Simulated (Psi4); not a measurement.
Psi4 1.11, R2SCAN/def2-svp: B(Me)2(OEt) (CCOB(C)C), 17 atoms. The geometry is a generated start, not checked to be a minimum at this level.

```
Property                                                 Result
-------------------------------  ------------------------------
task                                                   gradient
method                                                   r2scan
basis                                                  def2-svp
memory                                                     7 GB
scf_type                                           df (default)
guess                            auto, which took SAD (default)
diis_max_vecs                                      10 (default)
scf_initial_accelerator                         adiis (default)
e_convergence                                   1e-08 (default)
d_convergence                                   1e-08 (default)
basis functions (reference run)                             139
grid points (reference run)                             3056755
```

```xyz
17

B      0.3491    -0.1910     0.8703
C      0.7148    -1.3939     1.8490
H      0.4093    -2.3558     1.4453
H      0.1969    -1.2691     2.7992
H      1.7771    -1.4399     2.0735
C      1.1883     1.1712     0.9179
H      1.8300     1.2561     0.0419
H      1.8314     1.2233     1.7914
H      0.5504     2.0539     0.9282
O     -0.6825    -0.4130     0.0537
C     -1.2033     0.4540    -0.9260
C     -1.0279    -0.1640    -2.3094
H     -2.2701     0.5877    -0.7090
H     -0.7115     1.4328    -0.8888
H     -1.5084    -1.1393    -2.3427
H     -1.4736     0.4793    -3.0642
H      0.0302    -0.2923    -2.5303
```
Charge 0, spin multiplicity 1.

Differences are taken against the run with dft_radial_points = 200, dft_spherical_points = 974, dft_pruning_scheme = none (default); no run here is proven converged. Each setting ran once; only counts and results are compared.

Settings tried, all else as in the reference:
- dft_radial_points = 150, dft_spherical_points = 770
- dft_radial_points = 75 (default), dft_spherical_points = 302 (default)
- dft_radial_points = 75 (default), dft_spherical_points = 302 (default), dft_pruning_scheme = treutler
- dft_radial_points = 99, dft_spherical_points = 590, dft_pruning_scheme = treutler
- dft_radial_points = 99, dft_spherical_points = 590
- dft_radial_points = 99, dft_spherical_points = 590, dft_pruning_scheme = robust
- dft_radial_points = 50, dft_spherical_points = 194
- dft_radial_points = 75 (default), dft_spherical_points = 434
- dft_radial_points = 35, dft_spherical_points = 110
- dft_radial_points = 75 (default), dft_spherical_points = 302 (default), dft_pruning_scheme = robust
- dft_radial_points = 25, dft_spherical_points = 50

Q: Which settings reproduce the reference to 1.0 meV/atom in energy, 10 meV/Å in forces (largest component)?

A: Within it: dft_radial_points = 150, dft_spherical_points = 770; dft_radial_points = 99, dft_spherical_points = 590; dft_radial_points = 99, dft_spherical_points = 590, dft_pruning_scheme = robust. Outside: dft_radial_points = 99, dft_spherical_points = 590, dft_pruning_scheme = treutler; dft_radial_points = 75 (default), dft_spherical_points = 302 (default), dft_pruning_scheme = treutler; dft_radial_points = 75 (default), dft_spherical_points = 434; dft_radial_points = 75 (default), dft_spherical_points = 302 (default), dft_pruning_scheme = robust; dft_radial_points = 75 (default), dft_spherical_points = 302 (default); dft_radial_points = 50, dft_spherical_points = 194; dft_radial_points = 35, dft_spherical_points = 110; dft_radial_points = 25, dft_spherical_points = 50.

```json
[
 {"setting": "the reference", "grid points": "3056755", "energy against the reference": "—", "difference in forces (largest component)": "—"},
 {"setting": "dft_radial_points = 150, dft_spherical_points = 770", "grid points": "1825006", "energy against the reference": "+0.0025 meV/atom", "difference in forces (largest component)": "0.64 meV/Å"},
 {"setting": "dft_radial_points = 99, dft_spherical_points = 590", "grid points": "926110", "energy against the reference": "−0.023 meV/atom", "difference in forces (largest component)": "2.8 meV/Å"},
 {"setting": "dft_radial_points = 99, dft_spherical_points = 590, dft_pruning_scheme = robust", "grid points": "645806", "energy against the reference": "−0.023 meV/atom", "difference in forces (largest component)": "2.8 meV/Å"},
 {"setting": "dft_radial_points = 99, dft_spherical_points = 590, dft_pruning_scheme = treutler", "grid points": "478934", "energy against the reference": "+0.046 meV/atom", "difference in forces (largest component)": "24 meV/Å"},
 {"setting": "dft_radial_points = 75 (default), dft_spherical_points = 302 (default), dft_pruning_scheme = treutler", "grid points": "197658", "energy against the reference": "+0.049 meV/atom", "difference in forces (largest component)": "25 meV/Å"},
 {"setting": "dft_radial_points = 75 (default), dft_spherical_points = 434", "grid points": "519201", "energy against the reference": "−0.027 meV/atom", "difference in forces (largest component)": "25 meV/Å"},
 {"setting": "dft_radial_points = 75 (default), dft_spherical_points = 302 (default), dft_pruning_scheme = robust", "grid points": "247026", "energy against the reference": "−0.021 meV/atom", "difference in forces (largest component)": "25 meV/Å"},
 {"setting": "dft_radial_points = 75 (default), dft_spherical_points = 302 (default)", "grid points": "361518", "energy against the reference": "−0.021 meV/atom", "difference in forces (largest component)": "25 meV/Å"},
 {"setting": "dft_radial_points = 50, dft_spherical_points = 194", "grid points": "157343", "energy against the reference": "−0.050 meV/atom", "difference in forces (largest component)": "52 meV/Å"},
 {"setting": "dft_radial_points = 35, dft_spherical_points = 110", "grid points": "62779", "energy against the reference": "−2.2 meV/atom", "difference in forces (largest component)": "88 meV/Å"},
 {"setting": "dft_radial_points = 25, dft_spherical_points = 50", "grid points": "20472", "energy against the reference": "+8.6 meV/atom", "difference in forces (largest component)": "260 meV/Å"}
]
```

Total energies are compared; such shifts often cancel in part in energy differences. The gradients leave out the derivatives of the grid weights. The tolerance is a choice made for this comparison.
